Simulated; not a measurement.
Zinc-blende KI (model structure) was calculated with PBE (PAW).

Numerical settings: plane-wave cutoff 500 eV, 8×8×8 k mesh, gaussian smearing 0.02 eV, scalar-relativistic PAW data made under PBE.

Cell (relaxed at this level):

Space group F-43m (No. 216); a = 7.9893 Å, b = 7.9893 Å, c = 7.9893 Å, α = 90.00°, β = 90.00°, γ = 90.00°

| atom | site | symmetry | x | y | z |
|---|---|---|---|---|---|
| K | 4a | -43m | 0.0000 | 0.0000 | 0.0000 |
| I | 4d | -43m | 0.7500 | 0.7500 | 0.7500 |
(The calculation used a cell of 2 atoms; values per cell refer to that cell.)

**Question.** What does this level give for the band gap?

**Answer.** 
- band gap = 3.90 eV (on the SCF k mesh)

Note: the relaxation could raise the start's symmetry but not lower it, so the cell can be a saddle point.

Spin–orbit coupling is not included; with these elements it can move the gap by several tenths of an eV or more.

The computed numbers hold no vibrational or temperature effects.

A model structure was made by putting elements into a prototype or built by hand; it is no filed structure, need not be a known phase, and can be a saddle point held by its symmetry.
